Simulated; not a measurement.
## Ti vacancy + Ti vacancy in hcp Ti

These are PBE, PAW (plane waves to 420 eV) values and carry that method's errors. Set-up: 48-site cell; 4×4×4 shifted k-points; start: the Ti site; Ti 2.94 Å away; no Hubbard U; energies good to tenths of an eV; the relaxation kept the symmetry of the starting site; relaxed from one start, so a lower configuration may exist; flagged in the runs: a host that isn't quite at rest in this cell.

Neighbours after relaxation, in Å: of the emptied site: Ti 2.79, Ti 2.83, Ti 2.83, Ti 2.87, Ti 2.87, Ti 2.90, Ti 2.90, Ti 2.93 (the shell may go on); of the emptied site: Ti 2.79, Ti 2.83, Ti 2.84, Ti 2.87, Ti 2.87, Ti 2.90, Ti 2.90, Ti 2.90 (the shell may go on).

Formation energies E_f are those of the neutral cell. Chemical conditions: host crystal and elements as references (Δμ(Ti) = 0.00 eV; only phases computed here count, gases as isolated molecules at 0 K). Reference phases: Ti: hcp Ti.

The name describes the start; the neighbours show where the atoms ended.

| charge | moment (μB) | largest move off a lattice site (Å) | E_f, host crystal and elements as references (eV) |
|---|---|---|---|
| 0 | not spin-polarised | 0.17 | 4.06 |

Flagged in the runs: a host that isn't quite at rest in this cell.

All states together cost about 50 core-minutes (a rough figure).
